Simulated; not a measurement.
Subject: the energy of the reaction as written. Reaction: cell B + 4 Sn (white tin) → cell A. A negative value means that the right-hand side lies lower.

Cell A: a periodic stack of composition In6Sn12Sb6, 5.34 g/cm³, strained in plane, with a, b and their angle held at those of Sn (grey tin, Fd-3m); spin state with PBE: run without spin, k-point mesh 10×10×2.
```xyz
24
Lattice="4.7067 0.0000 0.0000 0.0000 4.7067 0.0000 0.0000 0.0000 39.9514" Properties=species:S:1:pos:R:3 pbc="T T T"
In     0.0000     0.0000     0.0039
Sb     2.3534     0.0000     1.6775
In     2.3534     2.3534     3.3321
Sb     0.0000     2.3534     5.0021
In     0.0000     0.0000     6.6447
Sb     2.3534     0.0000     8.3132
In     2.3534     2.3534     9.9536
Sb     0.0000     2.3534    11.6231
In     0.0000     0.0000    13.2633
Sb     2.3534     0.0000    14.9379
In     2.3534     2.3534    16.5758
Sb     0.0000     2.3534    18.2665
Sn     0.0000     0.0000    19.9852
Sn     2.3534     0.0000    21.6499
Sn     2.3534     2.3534    23.3138
Sn     0.0000     2.3534    24.9805
Sn     0.0000     0.0000    26.6421
Sn     2.3534     0.0000    28.3063
Sn     2.3534     2.3534    29.9678
Sn     0.0000     2.3534    31.6327
Sn     0.0000     0.0000    33.2953
Sn     2.3534     0.0000    34.9577
Sn     2.3534     2.3534    36.6363
Sn     0.0000     2.3534    38.2874
```

Cell B: a periodic stack of composition In6Sn8Sb6, 5.33 g/cm³, strained in plane, with a, b and their angle held at those of Sn (grey tin, Fd-3m); spin state with PBE: run without spin, k-point mesh 10×10×2.
```yaml
crystal:
  lattice:
    - [4.70671, 0.00000, 0.00000]
    - [0.00000, 4.70671, 0.00000]
    - [0.00000, 0.00000, 33.28798]
  atoms:
    - { symbol: In, position: [0.00000, 0.00000, 0.00023] }
    - { symbol: Sb, position: [0.50000, 0.00000, 0.05045] }
    - { symbol: In, position: [0.50000, 0.50000, 0.10020] }
    - { symbol: Sb, position: [0.00000, 0.50000, 0.15033] }
    - { symbol: In, position: [0.00000, 0.00000, 0.19970] }
    - { symbol: Sb, position: [0.50000, 0.00000, 0.24981] }
    - { symbol: In, position: [0.50000, 0.50000, 0.29910] }
    - { symbol: Sb, position: [0.00000, 0.50000, 0.34923] }
    - { symbol: In, position: [0.00000, 0.00000, 0.39852] }
    - { symbol: Sb, position: [0.50000, 0.00000, 0.44880] }
    - { symbol: In, position: [0.50000, 0.50000, 0.49802] }
    - { symbol: Sb, position: [0.00000, 0.50000, 0.54877] }
    - { symbol: Sn, position: [0.00000, 0.00000, 0.60044] }
    - { symbol: Sn, position: [0.50000, 0.00000, 0.65041] }
    - { symbol: Sn, position: [0.50000, 0.50000, 0.70036] }
    - { symbol: Sn, position: [0.00000, 0.50000, 0.75045] }
    - { symbol: Sn, position: [0.00000, 0.00000, 0.80038] }
    - { symbol: Sn, position: [0.50000, 0.00000, 0.85031] }
    - { symbol: Sn, position: [0.50000, 0.50000, 0.90072] }
    - { symbol: Sn, position: [0.00000, 0.50000, 0.95028] }
```

Reference: Sn (white tin, I4₁/amd), 2 atoms in the cell, k-point mesh 22×22×22 on the run's own vectors. Conventional cell: a = 5.946 Å, b = 5.946 Å, c = 3.217 Å, α = 90.00°, β = 90.00°, γ = 90.00°.

All numbers come from an electronic-structure code, plane waves with PAW, the program's default PAW set, cutoff 420 eV, 500 eV for r2SCAN. The structures are at rest with PBE, within the held lattices; other levels are single points on them. Neutral cells; Fermi-Dirac smearing of at most 0.10 eV in the solids, energies taken to zero width. The lattices are those relaxed with PBE or held as stated, so at other levels the solids can be strained, which adds to the spread. Larger cells are relaxed from a start prepared with the learned potential CHGNet till forces fall under 0.03 eV/Å, which some starts already meet. A dispersion term (D3(BJ), or D4 for r2SCAN) was computed beside these levels and is taken off wherever the name lacks it. Nuclei at rest; no vibrational terms. Cells are local rest points, mostly with their start's symmetry. Spin-orbit coupling is left out. Values are for these cell sizes. Cell A has symmetry Pmm2 within 0.02 Å and got no random move, so less symmetric positions, which may lie lower, weren't tried. Cell B has symmetry Pmm2 within 0.02 Å and got no random move, so less symmetric positions, which may lie lower, weren't tried.

Levels: PBE, PBE+D3(BJ), r2SCAN, r2SCAN+D4.

Question: Is the change downhill or uphill at each level?

Answer: downhill: PBE (-0.14), r2SCAN (-0.45), r2SCAN+D4 (-0.34); uphill: PBE+D3(BJ) (0.21) (values in eV; within 0.05 eV of zero counts as too close to call). The levels shown span 0.66 eV, from r2SCAN (-0.45) to PBE+D3(BJ) (0.21). They disagree on the sign.
